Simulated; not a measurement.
Start from an ordered model of ZnInGaO4 (space group R3m, No. 160), with Ga and Zn in separate layers; in the real crystal they share one site at random.

```xyz
7
Lattice="1.6553 0.9557 8.5874 -1.6553 0.9557 8.5874 0.0000 -1.9114 8.5874" Properties=species:S:1:pos:R:3 pbc="T T T"
In     0.0000     0.0000    25.6830
Ga     0.0000     0.0000     5.4847
Zn     0.0000     0.0000    20.1268
O      0.0000     0.0000     3.5168
O      0.0000     0.0000    22.6442
O      0.0000     0.0000     7.4357
O      0.0000     0.0000    18.1571
```

Cartesian axes are those of the cell as printed.

Computed with r2SCAN (PAW; 500 eV plane waves; spin-orbit coupling left out).

Now apply this change: uniaxial strain ε_yy = +1.02 %, all other strain components held at zero; the atoms relax in the strained cell.

**Question.** Predict the stress tensor and what it implies for the stiffness.

**Answer.** Stress of the strained cell less that of the base (GPa, compression positive):
```
  -1.44    0.00    0.00
   0.00   -2.67   -0.09
   0.00   -0.09   -1.31
```

Then −Δσ_ii/ε with ε = 0.0102 gives relaxed-ion elastic constants: C22 ≈ 261 GPa, C12 ≈ 141 GPa and C23 ≈ 128 GPa.

No phonon test of stability was made.
